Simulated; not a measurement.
## What biaxial strain +0.50 %, plane normal [001], relaxed out of plane does to BeS

The reference is BeS in the zinc blende structure (space group F-43m, No. 216; a = 4.796 Å). Axes: x, y, z lie along the cube axes.

Modification: biaxial strain +0.50 %, plane normal [001], relaxed out of plane (Cartesian); in-plane vectors clamped, the third vector and the atoms free.

Calculations: plane-wave PAW DFT at the LDA level (unnamed code 420 eV), without spin-orbit coupling. Settings: 12×12×12 k-points, 0.05 eV Fermi–Dirac smearing.

```csv
quantity,base,changed,shift
volume per atom,13.79 Å³,13.87 Å³,+0.08 Å³
space group,F-43m (No. 216),I-4m2 (No. 119),–
shortest interatomic distance,2.077 Å,2.081 Å,+0.004 Å
energy relative to the base (free energy F),0 meV/atom,+0.4 meV/atom,+0.4 meV/atom
band gap,2.82 eV,2.76 eV,-0.068 eV
gap character,–,"indirect, Γ → M",–
electron mass,"0.80 mₑ along k, 0.28 mₑ across (at X)","0.79 mₑ along k, 0.28 mₑ across (at M)",–
"valence-band top at Γ (three highest levels, from the VBM)","0.00, 0.00, 0.00 eV","0.00, -0.05, -0.05 eV",–
out-of-plane strain,–,-0.41 %,–
mean in-plane stress (compression positive),–,-0.9 GPa,–
```

Final structure (turned so that z lies along the plane normal):

```
BeS
1.0
    3.40849     0.00000     0.00000
    0.00000     3.40849     0.00000
    1.70425    -1.70425     2.38825
Be S
1 1
Direct
  0.00000   0.00000   0.00000
  0.75000   0.75000   0.50000
```

Masses are band curvatures over ±0.01 Å⁻¹ around the edge. Along k means along the line from Γ to the band edge. No phonon test of stability was made. k-point labels follow each cell's own Brillouin zone.
